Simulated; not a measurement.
Input and output of a self-consistent single point for TiPt3 (P6_3/mmc, 8 atoms in the cell) (unnamed code).

Computed with LDA (PW92) with spin-orbit coupling, PAW files made with PBE (plane waves; the unnamed code).

```
CELL_PARAMETERS angstrom
      5.66955     0.00000     0.00000
     -2.83477     4.90997     0.00000
      0.00000     0.00000     4.56803
ATOMIC_POSITIONS crystal
  Ti 0.33333 0.66667 0.75000
  Ti 0.66667 0.33333 0.25000
  Pt 0.16720 0.33441 0.25000
  Pt 0.83279 0.66559 0.75000
  Pt 0.83279 0.16720 0.75000
  Pt 0.16720 0.83279 0.25000
  Pt 0.66559 0.83279 0.25000
  Pt 0.33441 0.16720 0.75000
```

Reference input (self-consistent single point, DFT, LDA (PW92), plane waves, PAW files made with PBE): kpoints.mp_grid.grid = 5 5 5; hamiltonian.xc = lda; hamiltonian.pseudopotentials = {kind: paw} (the program's default PAW files); scf.occupations.method = gaussian; scf.occupations.width = 0.0073 Ry. This run's input differs from it in these lines:

Unnamed-code input:
```diff
@@ -18,3 +18,6 @@
   xc: lda
-  pseudopotentials: { paw: { folder: ./paw }, kind: paw }
+  pseudopotentials: { paw: { folder: ./paw }, kind: paw_fr }
+magnetization:
+  noncollinear: true
+  spin_orbit: true
 scf:
```

Output (repeated stretches shortened):

```
SCF iter   1: F=—  HF=-78611.738392 eV  |F-HF|=—  |Δ(HF+E_count)|=         —  Δρ=4.11e-1  dr2=4.28e2  dr2_m=0.00e0 (ungated)  ethr=3.10e-3  |M|=0.00e0 ∫|m|=0.00e0 μB  |m|>n=0.0e0 m-floor=0.0e0 τ_xc=0.0e0  β_m=0.30  ⟨swp⟩=5.5  Hψ=5168  notcnv=0  defer=10
all-band conjugate gradients solve this SCF's bands
preconditioner: auto → Kerker (q_TF=auto, 2.745 Å⁻¹)
spin=Noncollinear: Kerker preconditioning applied to the charge; magnetization (m_x, m_y, m_z) channels mix plain (no charge-response kernel on spin).
   [... lines left out ...]
SCF iter  12: F=—  HF=-78584.587480 eV  |F-HF|=—  |Δ(HF+E_count)|=   2.41e-4  Δρ=1.49e-6  dr2=2.60e-9  dr2_m=0.00e0 (ungated)  ethr=7.58e-11  |M|=0.00e0 ∫|m|=0.00e0 μB  |m|>n=0.0e0 m-floor=0.0e0 τ_xc=0.0e0  β_m=0.98  ⟨swp⟩=9.0  Hψ=5409  notcnv=0
SCF iter  13: F=-78584.587480 eV  HF=-78584.587480 eV  |F-HF|=3.49e-10  |Δ(HF+E_count)|=  6.69e-10  Δρ=4.38e-7  dr2=4.23e-10  dr2_m=0.00e0 (ungated)  ethr=1.97e-12  |M|=0.00e0 ∫|m|=0.00e0 μB  |m|>n=0.0e0 m-floor=0.0e0 τ_xc=0.0e0  ⟨swp⟩=1.0  Hψ=2822  notcnv=0
SCF 1 converged in 13 iterations: F = -78584.587480 eV  dr2 = 4.23e-10
Magnetization: |M| = 0.0000 μB,  M = (+0.0000, +0.0000, +0.0000) μB
Absolute magnetization: 0.0000 μB (∫|m|)
  site 0: m = (+0.0000, +0.0000, +0.0000) μB, |m| = 0.0000 μB  (R = 1.16 Å)
  site 1: m = (+0.0000, +0.0000, +0.0000) μB, |m| = 0.0000 μB  (R = 1.16 Å)
  site 2: m = (+0.0000, +0.0000, +0.0000) μB, |m| = 0.0000 μB  (R = 1.16 Å)
  site 3: m = (+0.0000, +0.0000, +0.0000) μB, |m| = 0.0000 μB  (R = 1.16 Å)
  site 4: m = (+0.0000, +0.0000, +0.0000) μB, |m| = 0.0000 μB  (R = 1.16 Å)
  site 5: m = (+0.0000, +0.0000, +0.0000) μB, |m| = 0.0000 μB  (R = 1.16 Å)
  site 6: m = (+0.0000, +0.0000, +0.0000) μB, |m| = 0.0000 μB  (R = 1.16 Å)
  site 7: m = (+0.0000, +0.0000, +0.0000) μB, |m| = 0.0000 μB  (R = 1.16 Å)
Free energy (F): -78584.587480 eV
   [... lines left out ...]
Fermi energy:    19.968802 eV
   [... lines left out ...]
  atom   8  Pt    -0.06164309    -0.03558966     0.00000000
--- Stress (GPa, compression-positive) ---
      -20.636772       0.000000       0.000000
        0.000000     -20.636772       0.000000
        0.000000       0.000000     -20.903545
  P = ⅓ Tr σ = -20.7257 GPa (-207.257 kbar)
  The stress holds the Pulay correction. Without it, at fixed plane waves, as pw.x and ABINIT print it: P = -20.9161 GPa
```

The run converged in 13 iterations. Against the reference run the pressure goes from -20.43 to -20.73 GPa and the largest force goes from 0.045 to 0.071 eV/Å.

The starting cell comes from a database of computed structures (which also holds hypothetical and non-ambient phases and stackings), without a prior relaxation at this level. Its lattice was rescaled by a random factor within 2.5 % of one. With a pressure of about -21 GPa the cell is away from its equilibrium volume at this level. The unnamed code's pressure includes its estimate of the finite-basis (Pulay) stress.

Cost on one core of a shared machine: roughly 40 s.
